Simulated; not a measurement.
# Response to strain in cubic anti-perovskite Mn3GeN

Base system: Mn3GeN in the anti-perovskite structure (space group Pm-3m, No. 221; a = 3.716 Å; ferromagnetic, in a low-moment state with about 0.65 μB per Mn; an idealised cell of a known compound, whose real magnetic order and distortions are not modelled). Axes: x, y, z lie along the cube axes.

Strains are applied to the cell and any free atomic positions relax; under biaxial strain the out-of-plane vector relaxes too; under stress the whole cell relaxes.

Computed with PBEsol (plane waves to 420 eV, PAW, no spin-orbit coupling).

Notes on the quantities. energy relative to the base: free energy F; pressure: mean of the normal stresses, compression positive.

| change | shortest interatomic distance | energy relative to the base | pressure |
|---|---|---|---|
| base | 1.858 Å | 0 meV/atom | 0.0 GPa |
| biaxial strain +2.31 %, plane normal [001], relaxed out of plane | 1.836 Å | +18 meV/atom | … |
| isotropic strain −0.81 % | 1.843 Å | +5.2 meV/atom | … |
| uniaxial strain ε_zz = −3.76 % | 1.788 Å | +26 meV/atom | 11.9 GPa |
| uniaxial stress, 8 GPa compression along z | 1.827 Å | … | – |

Question: Complete the table.

Answer: 
- biaxial strain +2.31 %, plane normal [001], relaxed out of plane, pressure: -7.8 GPa
- isotropic strain −0.81 %, pressure: 6.9 GPa
- uniaxial stress, 8 GPa compression along z, energy relative to the base: +4.1 meV/atom

Other magnetic orders, which the real material may have, were not ruled out. Without a gap, meshes like the base's 13×13×13 leave anisotropic stresses uncertain by several tenths of a GPa, and small strain energies with them. Beyond what the load breaks, stability against distortions was not tested.

The program is a code for electronic structure.
